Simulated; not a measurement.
GaSe (P-6m2, No. 187)

Method: r²SCAN+rVV10 (PAW).

Numerical settings: plane-wave cutoff 560 eV, 12×12×2 k mesh (along the axes of the cell as run), Fermi–Dirac smearing 0.01 eV, scalar-relativistic PAW data made under PBE.

Cell (relaxed at this level):

Space group P-6m2 (No. 187); a = b = 3.755 Å, c = 16.064 Å, α = β = 90.00°, γ = 120.00°

```json
[
 {"atom": "Se", "site": "2i", "symmetry": "3m.", "x": "0.6667", "y": "0.3333", "z": "0.1477"},
 {"atom": "Ga", "site": "2h", "symmetry": "3m.", "x": "0.3333", "y": "0.6667", "z": "0.4243"},
 {"atom": "Ga", "site": "2g", "symmetry": "3m.", "x": "0.0000", "y": "0.0000", "z": "0.0757"},
 {"atom": "Se", "site": "2g", "symmetry": "3m.", "x": "0.0000", "y": "0.0000", "z": "0.3523"}
]
```

| Quantity | Result |
|---|---|
| band gap | 1.43 eV (direct) |

Spin–orbit coupling is not included.

Static lattice: no zero-point or thermal effects.

The result took very roughly 4 core-minutes.

The program is a quantum-chemistry and plane-wave code.
